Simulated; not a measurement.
# RuSi, response to strain

The reference is RuSi (space group P2_13, No. 198; a = 4.736 Å). Axes: x, y, z lie along the cube axes.

Strains are applied to the cell and any free atomic positions relax; under biaxial strain the out-of-plane vector relaxes too; under stress the whole cell relaxes.

Method: PBE, PAW, cutoff 420 eV, no spin-orbit coupling.

Notes on the quantities. energy relative to the base: free energy F; pressure: mean of the normal stresses, compression positive.

```json
[
 {"case": "base", "energy relative to the base": "0 meV/atom", "pressure": "0.0 GPa", "space group": "P2_13 (No. 198)"},
 {"case": "biaxial strain −4.80 %, plane normal [001], relaxed out of plane", "energy relative to the base": "(withheld)", "pressure": "(withheld)", "space group": "P2_12_12_1 (No. 19)"},
 {"case": "biaxial strain +0.44 %, plane normal [110], relaxed out of plane", "energy relative to the base": "+0.6 meV/atom", "pressure": "-1.15 GPa", "space group": "P2_1 (No. 4)"},
 {"case": "biaxial strain +1.16 %, plane normal [111], relaxed out of plane", "energy relative to the base": "+4.7 meV/atom", "pressure": "(withheld)", "space group": "R3 (No. 146)"},
 {"case": "uniaxial stress, 8 GPa compression along x", "energy relative to the base": "(withheld)", "pressure": "–", "space group": "P2_12_12_1 (No. 19)"}
]
```

Complete the table.


- biaxial strain −4.80 %, plane normal [001], relaxed out of plane, energy relative to the base: +59 meV/atom
- biaxial strain −4.80 %, plane normal [001], relaxed out of plane, pressure: 10.3 GPa
- biaxial strain +1.16 %, plane normal [111], relaxed out of plane, pressure: -3.20 GPa
- uniaxial stress, 8 GPa compression along x, energy relative to the base: +12 meV/atom

Beyond what the load breaks, stability against distortions was not tested. The final runs are not spin-polarised.
